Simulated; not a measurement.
Hypothetical P4_2/nmc SnO2: pressure series

Consider SnO₂ (space group P4_2/nmc, No. 137; a = 3.558 Å, c = 5.403 Å; a hypothetical phase, not in the database extracts checked).

Cell and atoms are relaxed at each pressure.

Method: PBEsol (PAW; 420 eV plane waves; no spin-orbit coupling).

| variant | lattice parameter a | smallest direct gap | electron mass | band gap |
|---|---|---|---|---|
| base | 3.558 Å | 1.04 eV | 0.17 mₑ along c, 0.14 mₑ across (at Γ) | 0.93 eV |
| pressure −2 GPa | 3.568 Å | 0.95 eV | 0.16 mₑ along c, 0.14 mₑ across (at Γ) | 0.87 eV |
| pressure −1 GPa | 3.563 Å | 0.99 eV | 0.17 mₑ along c, 0.14 mₑ across (at Γ) | 0.90 eV |
| pressure 0.3 GPa | 3.556 Å | 1.05 eV | 0.17 mₑ along c, 0.14 mₑ across (at Γ) | 0.94 eV |
| pressure 0.7 GPa | 3.554 Å | 1.07 eV | 0.17 mₑ along c, 0.14 mₑ across (at Γ) | 0.96 eV |
| pressure 1.5 GPa | 3.551 Å | 1.10 eV | 0.17 mₑ along c, 0.14 mₑ across (at Γ) | 0.98 eV |
| pressure 3 GPa | 3.544 Å | 1.16 eV | 0.17 mₑ along c, 0.15 mₑ across (at Γ) | 1.03 eV |
| pressure 5 GPa | 3.535 Å | 1.24 eV | 0.17 mₑ along c, 0.15 mₑ across (at Γ) | 1.09 eV |
| pressure 7.5 GPa | [?] | [?] | 0.18 mₑ along c, 0.16 mₑ across (at Γ) | [?] |
| pressure 10 GPa | 3.514 Å | 1.42 eV | 0.18 mₑ along c, 0.16 mₑ across (at Γ) | 1.24 eV |

### Question
Some entries are withheld; estimate them.

### Answer

- pressure 7.5 GPa, lattice parameter a: 3.524 Å
- pressure 7.5 GPa, smallest direct gap: 1.33 eV
- pressure 7.5 GPa, band gap: 1.17 eV

Load acts through the strain it causes; cell and atoms are relaxed under it. Masses are band curvatures over ±0.01 Å⁻¹ around the edge. Whether these cells are dynamically stable was not tested. Competing high-pressure phases were not computed. No dispersion term is included in the PBEsol runs.
